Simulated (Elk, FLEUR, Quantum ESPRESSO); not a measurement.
# HoSi2Cu2 (I4/mmm, 5 atoms in the cell) computed with different codes at matched settings

Self-consistent single point.

```
Ho(CuSi)2
1.0
   -1.96619     1.96619     4.96927
    1.96619    -1.96619     4.96927
    1.96619     1.96619    -4.96927
Ho Si Cu
1 2 2
Direct
  0.00000   0.00000   0.00000
  0.61751   0.61751   0.00000
  0.38249   0.38249   0.00000
  0.75000   0.25000   0.50000
  0.25000   0.75000   0.50000
```
Moments meant for the start (each program seeds them in its own way; μB, in the order of the atoms Ho Si Si Cu Cu): 4.0 0.0 0.0 0.0 0.0.

All programs got the same cell, k-point mesh and kind of occupations, but the moments they really started from differ (in FLEUR's words: jspins = 2; fermiSmearingEnergy = 0.00183747 Htr; mesh (inpgen div1-3) = 6 6 6); potentials, basis and cutoffs are each program's usual ones.

| code | model | largest force (eV/Å) | size of the net moment (μB/atom) | cutoff |
|---|---|---|---|---|
| FLEUR | LDA (Vosko-Wilk-Nusair), all-electron FLAPW (FLEUR), scalar-relativistic valence | 0.186 | 0.72 | Kmax 3.9 1/bohr |
| Elk | LDA (PW92), all-electron FP-LAPW, Elk's shipped species files, APW+lo basis with extra local orbitals | – | 0.72 | rgkmax 7.5 |
| Quantum ESPRESSO | LDA (PZ), SSSP 1.1.2 efficiency (PBE) pseudopotentials | 0.171 | 0.02 | 50 Ry |

A dash marks a value that a program does not give, or that is left out as unsure.

Quantum ESPRESSO's run lost nearly all of holmium's moment (0.1 μB on Ho, against 3.6 μB in FLEUR and Elk). It ended in another magnetic state, so its moment and force don't show a difference between the codes for one and the same state.

The spread over the programs that give each value: largest force within 0.015 eV/Å; size of the net moment within 0.70 μB/atom.

The starting cell comes from a database of computed structures (which also holds hypothetical and non-ambient phases and stackings), without a prior relaxation at this level. On FLEUR's run: Spin-orbit coupling is off. With one magnetic atom in the cell only a parallel order is possible. With U or open f shells several self-consistent states can exist. The f electrons are in the valence without U or exact exchange, which can misplace them near the Fermi level. Spin-orbit terms, which matter for f shells, are left out. Values depend on the basis (sphere radii, cutoffs, local orbitals), which need not be converged.

Why do the programs differ, and what cannot be compared?

The gap in the net moment comes from the different magnetic states reached. Smaller differences can also come from the potentials, where these differ, and from what each basis and cutoff leave unconverged. The valence holds different numbers of electrons (FLEUR 51, Quantum ESPRESSO 67). The zero of total energies and Fermi levels follows the potentials and each program's conventions, so they are not compared here. FLEUR and Elk treat all electrons, but the usual bases taken here (sphere radii, linearisation, local orbitals, empty states) were not tested for convergence, so the values are no reference for the others. The same LDA comes in different parametrisations, which differ slightly. Site moments depend on each program's spheres or projections; the total moment of the cell does not.

Left out of this page: unnamed code (unsound by tests on forces, stress, charge or solver warnings); GPAW (stopped by limits of time or memory).
